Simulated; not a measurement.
Amorphous Si₁₈B₈C₁₂N₂₆, 64 atoms at 2.20 g/cm³, one PBE-relaxed geometry, zone centre. Methods: PBE without spin polarisation, scalar-relativistic without spin-orbit coupling; r2SCAN, scalar-relativistic without spin-orbit coupling; HSE06, scalar-relativistic without spin-orbit coupling. Plane waves to 420 eV (r2SCAN 500 eV); exact exchange is cut at the cell's faces. r2SCAN and HSE06 were run with spin polarisation, so their differences from PBE hold the effect of spin as well as that of the functional. So small a spacing is comparable with the bands' dispersion over the mesh, so it is a value of this cell and mesh.

The cell was made by melting and quenching with the CHGNet potential and then relaxed with DFT. N atoms were pushed apart under 1.9 Å during the dynamics, to hinder bonds among them. The hot cell started wider than the set density and was brought back towards it in steps. It is the lowest in DFT energy of 2 quenches. It is a model cell: composition and starting density were chosen by hand, and all elements were melted together. No dispersion term was used. Its density started from a set value of 2.20 and ended at 2.20 g/cm³. The simulated quench (nominally 500 K/ps over its main leg) is rapid and tends to freeze in more defects than a deposited or slowly cooled glass has. A cell of this size samples the disorder only roughly. The volume was held where the preparation left it and the shape relaxed, at a PBE pressure of -6.4 GPa (tension). Stress components on the final sampling reach 6.5 GPa. On a 2×2×2 Γ-centred mesh force components of up to 0.37 eV/Å stay, since the relaxation ran on the zone centre alone.

The relaxation ran on the zone centre alone. At PBE the gap is 0.23 eV on a 2×2×2 Γ-centred mesh, and the spacing at the zone centre alone 0.41 eV.

What zone-centre spacing does r2SCAN give, roughly?

0.34 eV (-0.07 eV against PBE without spin); its state has local spins that cancel to no total moment.

What zone-centre spacing does HSE06 give, roughly?

0.58 eV (+0.17 eV against PBE without spin); its state has local spins that cancel to no total moment.

The highest filled and the lowest empty state spread over these numbers of atoms (participation numbers): PBE: 17.6 and 21.7; r2SCAN: 17.7 and 19.4; HSE06: 13.6 and 15.3.
